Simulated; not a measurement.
We consider LaAlO₃ (R-3c, No. 167), described by r²SCAN0 (plane waves, PAW).

Input file:

Input:
```yaml
crystal:
  lattice:
    - [2.693205, 1.554923, 4.3969]
    - [-2.693205, 1.554923, 4.3969]
    - [0.0, -3.109845, 4.3969]
  atoms:
    - { symbol: La, position: [0.25, 0.25, 0.25] }
    - { symbol: La, position: [0.75, 0.75, 0.75] }
    - { symbol: Al, position: [0.0, 0.0, 0.0] }
    - { symbol: Al, position: [0.5, 0.5, 0.5] }
    - { symbol: O, position: [0.7616, 0.7384, 0.25] }
    - { symbol: O, position: [0.25, 0.7616, 0.7384] }
    - { symbol: O, position: [0.7384, 0.25, 0.7616] }
    - { symbol: O, position: [0.2384, 0.2616, 0.75] }
    - { symbol: O, position: [0.75, 0.2384, 0.2616] }
    - { symbol: O, position: [0.2616, 0.75, 0.2384] }
basis:
  ecutwfc: 520
  ecutrho_ratio: 4
  xc_grid: 3
kpoints:
  mp_grid: { grid: [6, 6, 6] }
  band_path: { path: [[0, 0, 0], [0.0, 0.364583, 0.364583]], npoints: 1 }
hamiltonian:
  xc: r2scan0
  dispersion: none
  pseudopotentials: { paw: { folder: ./paw }, kind: paw }
scf:
  occupations: { method: fermi_dirac, width: 0.01 }
  convergence: { dr2_threshold: 0.000000001 }
output:
  forces: true
  stress: true
  eigenvalues: true
  write_bands: true
```

Output (set-up and result lines):

```
WARN output.stress: scf.exx.energy_threshold = 1e-6 eV is looser than the 1e-7 eV advised for a stress under a hybrid functional (1e-8 eV for each atom of the …
Crystal: 10 atoms, lattice volume = 110.478 Å³
Basis set: ecut = 520 eV, 2975 PW (Γ), exchange–correlation on 135×135×135 points (27 copies of the dense FFT grid, shifted against one another)
Bands: 42, of which v1, the nominal top of the filled ones, is band 32 counted from 1 (31 counted from 0)
Symmetry: 12 space group operations
Space group: R-3c (ITA 167), of the structure as read, at distance tolerance 4.8e-5 Å
k-points: 32 of 216
Initial density: superposition of atomic densities (chi_scale 0.1, normalization cell, long waves kept (reshape's long-wave potential 0.00 eV rms))
Functional: x = r2scan, c = r2scan; τ floored in thin density (d = 2e-4 eV/Å³), warm-up for x = 0.75 r2scan + 0.25 exact, c = r2scan; τ floored in thin density (d = 2e-4 eV/Å³)
SCF iter   1: F=—  HF=-17041.306773 eV  |F-HF|=—  |Δ(HF+E_count)|=         —  Δρ=4.98e-2  dr2=2.93e0  dr2_τ=5.84e-1
SCF iter   2: F=—  HF=-17042.407873 eV  |F-HF|=—  |Δ(HF+E_count)|=    1.10e0  Δρ=2.77e-2  dr2=4.10e-1  dr2_τ=5.81e-2
  ...
Crystal: 10 atoms, lattice volume = 110.478 Å³
Initial density: handed on by an earlier stage of this run
Functional: x = 0.75 r2scan + 0.25 exact, c = r2scan; τ floored in thin density (d = 2e-4 eV/Å³)
Crystal: 10 atoms, lattice volume = 110.478 Å³
SCF iter   3: F=—  HF=-17040.099505 eV  |F-HF|=—  |Δ(HF+E_count)|=   3.32e-6  Δρ=1.15e-5  dr2=1.09e-7  dr2_τ=8.40e-9
SCF iter   4: F=—  HF=-17040.099505 eV  |F-HF|=—  |Δ(HF+E_count)|=   2.89e-8  Δρ=1.25e-6  dr2=6.39e-9  dr2_τ=1.29e-10
SCF 3 converged in 5 iterations: F = -17040.099505 eV  dr2 = 7.96e-10
Free energy (F): -17040.099505 eV
Internal energy: -17040.099505 eV  (E = F + TS)
E sigma→0 (E₀):  -17040.099505 eV
Fermi energy:    12.561193 eV
--- Forces (eV/Å), atoms counted from 1 ---
  atom   1  La    -0.00000000    -0.00000000     0.00000000
  atom   2  La     0.00000000    -0.00000000     0.00000000
  atom   3  Al     0.00000000    -0.00000000     0.00000000
  atom   4  Al    -0.00000000    -0.00000000     0.00000000
  atom   5  O      0.04328968     0.00000000     0.00000000
  atom   6  O     -0.02164484     0.03748996    -0.00000000
  atom   7  O     -0.02164484    -0.03748996     0.00000000
  atom   8  O     -0.04328968     0.00000000     0.00000000
  atom   9  O      0.02164484    -0.03748996     0.00000000
  atom  10  O      0.02164484     0.03748996    -0.00000000
--- Stress (GPa, compression-positive) ---
       -6.967425       0.000000      -0.000000
        0.000000      -6.967425      -0.000000
        0.000000      -0.000000      -7.022070
  P = ⅓ Tr σ = -6.9856 GPa (-69.856 kbar)
```

The PAW data were made under PBE.

Note: cell and atoms aren't relaxed at this level (largest force 0.04 eV/Å, pressure -7.0 GPa).
